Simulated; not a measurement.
## Cs2SnI6: pressure series

Consider Cs2SnI6 (space group Fm-3m, No. 225; a = 12.033 Å).

Cell and atoms are relaxed at each pressure.

Method: plane-wave PAW DFT at the PBE level (unnamed code 420 eV), no spin-orbit coupling.

Notes on the quantities. enthalpy: H = E + PV relative to the base's energy.

```
change                 enthalpy  volume per atom
----------------  -------------  ---------------
base                          –         48.40 Å³
pressure 0.7 GPa  +0.20 eV/atom         44.78 Å³
pressure 1.5 GPa  +0.42 eV/atom         42.40 Å³
pressure 3 GPa    +0.80 eV/atom         39.46 Å³
pressure 5 GPa    +1.28 eV/atom         36.91 Å³
pressure 7.5 GPa  +1.84 eV/atom         34.68 Å³
pressure 10 GPa   +2.36 eV/atom         33.05 Å³
```

The mesh was chosen for an insulator and is coarse for the gapless case. Load acts through the strain it causes; cell and atoms are relaxed under it. No phonon test of stability was made. Competing high-pressure phases were not computed. All final runs are without spin polarisation.
